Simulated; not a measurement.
Input and output of a self-consistent single point for YIn2Ni (Cmcm, 8 atoms in the cell) (unnamed code).

Computed with LDA (PW92), PAW files made with PBE (plane waves; the unnamed code).

```yaml
crystal:
  lattice:
    - [2.15118, -5.18740, 0.00000]
    - [2.15118, 5.18740, 0.00000]
    - [0.00000, 0.00000, 7.24297]
  atoms:
    - { symbol: Y, position: [0.93174, 0.06826, 0.75000] }
    - { symbol: Y, position: [0.06826, 0.93174, 0.25000] }
    - { symbol: In, position: [0.64441, 0.35559, 0.94998] }
    - { symbol: In, position: [0.35559, 0.64441, 0.05002] }
    - { symbol: In, position: [0.35559, 0.64441, 0.44998] }
    - { symbol: In, position: [0.64441, 0.35559, 0.55002] }
    - { symbol: Ni, position: [0.21223, 0.78777, 0.75000] }
    - { symbol: Ni, position: [0.78777, 0.21223, 0.25000] }
```

Reference input (self-consistent single point, DFT, LDA (PW92), plane waves, PAW files made with PBE): kpoints.mp_grid.grid = 6 6 4; hamiltonian.xc = lda; hamiltonian.pseudopotentials = {kind: paw} (the program's default PAW files); scf.occupations.method = gaussian; scf.occupations.width = 0.2 eV. This run's input differs from it in these lines:

Unnamed-code input:
```diff
@@ -20,3 +20,3 @@
 scf:
-  occupations: { method: gaussian, width: 0.2 }
+  occupations: { method: gaussian, width: 0.03 }
 output:
```

Log, with long lists cut:

```
SCF iter   1: F=—  HF=-40872.904278 eV  |F-HF|=—  |Δ(HF+E_count)|=         —  Δρ=4.54e-2  dr2=6.12e0  ethr=3.10e-3  ⟨swp⟩=6.3  Hψ=9446  notcnv=0  defer=2
all-band conjugate gradients solve this SCF's bands
preconditioner: auto → Kerker (q_TF=auto, 2.559 Å⁻¹)
SCF iter   2: F=—  HF=-40871.569790 eV  |F-HF|=—  |Δ(HF+E_count)|=    1.33e0  Δρ=2.31e-2  dr2=1.83e0  ethr=3.10e-3  ⟨swp⟩=2.0  Hψ=4668  notcnv=0  defer=239
   [... lines left out ...]
SCF iter   6: F=—  HF=-40871.058376 eV  |F-HF|=—  |Δ(HF+E_count)|=   1.94e-4  Δρ=1.51e-4  dr2=4.78e-5  ethr=8.71e-7  ⟨swp⟩=2.0  Hψ=3838  notcnv=0  defer=241
SCF iter   7: F=—  HF=-40871.058369 eV  |F-HF|=—  |Δ(HF+E_count)|=   7.39e-6  Δρ=4.80e-5  dr2=3.95e-6  ethr=4.35e-8  ⟨swp⟩=2.0  Hψ=4479  notcnv=0  defer=241
SCF iter   8: F=—  HF=-40871.058368 eV  |F-HF|=—  |Δ(HF+E_count)|=   8.18e-7  Δρ=1.01e-5  dr2=1.35e-7  ethr=3.59e-9  ⟨swp⟩=2.0  Hψ=4395  notcnv=0  defer=241
SCF iter   9: F=-40871.058368 eV  HF=-40871.058368 eV  |F-HF|=2.28e-9  |Δ(HF+E_count)|=   1.38e-8  Δρ=1.95e-6  dr2=4.34e-9  ethr=9.09e-11  ⟨swp⟩=10.7  Hψ=11622  notcnv=0
SCF 1 converged in 9 iterations: F = -40871.058368 eV  dr2 = 4.34e-9
Free energy (F): -40871.058368 eV
Internal energy: -40871.057485 eV  (E = F + TS)
E sigma→0 (E₀):  -40871.057926 eV
Entropy (-TS):   -0.000883 eV (-0.110 meV/atom)
Fermi energy:    12.894389 eV
--- Forces (eV/Å), atoms counted from 1 ---
  atom   1  Y      0.00000000    -0.02495002    -0.00000000
  atom   2  Y      0.00000000     0.02495002     0.00000000
  atom   3  In     0.00000000     0.01153536     0.03552486
  atom   4  In     0.00000000    -0.01153536    -0.03552486
  atom   5  In     0.00000000    -0.01153536     0.03552486
  atom   6  In     0.00000000     0.01153536    -0.03552486
  atom   7  Ni     0.00000000    -0.00702672    -0.00000000
  atom   8  Ni     0.00000000     0.00702672     0.00000000
--- Stress (GPa, compression-positive) ---
       -4.073146       0.000000      -0.000000
        0.000000      -3.742502      -0.000000
       -0.000000      -0.000000      -3.915018
  P = ⅓ Tr σ = -3.9102 GPa (-39.102 kbar)
  The stress holds the Pulay correction. Without it, at fixed plane waves, as pw.x and ABINIT print it: P = -3.9321 GPa
```

The run converged in 9 iterations. Against the reference run the free energy goes up by 3.3 meV/atom, the pressure moves little (-3.89 to -3.91 GPa) and the largest force goes from 0.048 to 0.037 eV/Å.

The starting cell comes from a database of computed structures (which also holds hypothetical and non-ambient phases and stackings), without a prior relaxation at this level. Its lattice was rescaled by a random factor within 2.5 % of one. Spin polarisation is off. With a pressure of about -4 GPa the cell is away from its equilibrium volume at this level. The unnamed code's pressure includes its estimate of the finite-basis (Pulay) stress.
